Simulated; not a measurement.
Input and output of a self-consistent single point for Na₂SbAuF₆ (P1, 10 atoms in the cell) (unnamed code).

Method: PBE0, default PAW files made with PBE (plane waves; the unnamed code).

```
Na2SbAuF6
1.0
    0.00000     4.61928     4.61928
    4.61928     0.00000     4.61928
    4.61928     4.61928     0.00000
Na Sb Au F
2 1 1 6
Direct
  0.75189   0.76240   0.72187
  0.26089   0.23556   0.26059
  0.00295   0.99254   0.01404
  0.50345   0.50113   0.49307
  0.78048   0.23728   0.23872
  0.21449   0.77757   0.76474
  0.22433   0.76220   0.22718
  0.76287   0.22248   0.77207
  0.23259   0.22742   0.78538
  0.76608   0.78143   0.22234
```

Reference input (self-consistent single point, DFT, PBE0, plane waves, default PAW files made with PBE): basis.ecutwfc = 420 eV; kpoints.mp_grid.grid = 2 2 2; kpoints.mp_grid.shift = 0.5 0.5 0.5; hamiltonian.xc = pbe0; hamiltonian.pseudopotentials = {kind: paw} (the program's default PAW files); scf.occupations.method = fixed. This run's input differs from it in these lines:

Unnamed-code input:
```diff
@@ -17,3 +17,3 @@
 basis:
-  ecutwfc: 420.0 eV
+  ecutwfc: 485.0 eV
 kpoints:
```

The program printed (abridged):

```
   [... inner SCF lines left out ...]
SCF 1 stopped early in 4 iterations: F = -27458.345200 eV  dr2 = 4.92e-5
Functional: x = 0.75 pbe(κ = 0.804, μ = 0.2195149727645171) + 0.25 exact, c = pbe(β = 0.06672455060314922)
Exchange kernel: α = 0.2500, full range, Wigner–Seitz truncation, v(0) = 4696.8675 eV·Å³, q-mesh 2×2×2, nearest image of the exchange supercell L = 13.07 Å, …
SCF 2 stopped early in 7 iterations: F = -27461.323923 eV  dr2 = 2.00e-5
hybrid outer 1: dexx = +7.820e-2 eV, tail = 2.07e-4 eV
Exchange kernel: α = 0.2500, full range, Wigner–Seitz truncation, v(0) = 4696.8675 eV·Å³, q-mesh 2×2×2, nearest image of the exchange supercell L = 13.07 Å, …
SCF 3 converged in 5 iterations: F = -27461.324147 eV  dr2 = 2.23e-9
hybrid outer 2: dexx = +3.204e-6 eV, tail = 5.60e-8 eV, Δε = 6.48e-3 eV (about 1.55e-4 eV left of the loop's levels), ΔF = 7.39e-3 eV/Å (tail 7.98e-4)
hybrid SCF converged: 2 outer / 12 inner (+4 warm-up), last move |dexx| = 3.20e-6 eV, tail = 5.60e-8 eV
Stability not checked (fock_operator)
Free energy (F): -27461.324147 eV
Frozen-core exchange: fock
Internal energy: -27461.324147 eV  (E = F + TS)
E sigma→0 (E₀):  -27461.324147 eV
Fermi energy:    3.115832 eV
--- Forces (eV/Å), atoms counted from 1 ---
  atom   1  Na     0.07712642     0.07826768     0.10812445
  atom   2  Na    -0.07774441    -0.03393366    -0.05967549
  atom   3  Sb    -0.22112603    -1.78054748     0.58233239
  atom   4  Au     0.16438318     0.24519807    -0.10998361
   [... lines left out ...]
  atom  10  F      0.19126369     0.13822288    -0.74288851
--- Stress (GPa, compression-positive) ---
       -0.767255      -0.268977      -0.267845
       -0.268978       1.019048      -0.177449
       -0.267845      -0.177449       0.725751
  P = ⅓ Tr σ = 0.3258 GPa (3.258 kbar)
  The stress holds the Pulay correction. Without it, at fixed plane waves, as pw.x and ABINIT print it: P = 0.2860 GPa
```

The run converged, with 16 iterations in all over 3 SCF loops. Against the reference run the free energy falls by 1.6 meV/atom, the pressure stays at 0.33 GPa, the largest force hardly changes (1.888 to 1.886 eV/Å) and the gap on the mesh hardly changes (3.139 to 3.138 eV).

The starting cell comes from a database of computed structures (which also holds hypothetical and non-ambient phases and stackings), without a prior relaxation at this level. Its atoms were displaced at random from the sites of space group no. 225. Spin-orbit coupling is off. Forces in this geometry exceed 1 eV/Å. The unnamed code's pressure includes its estimate of the finite-basis (Pulay) stress. The shifted mesh does not hold Γ, so a gap read on it misses any band edge there.

Cost on one core of a shared machine: roughly 3 min.
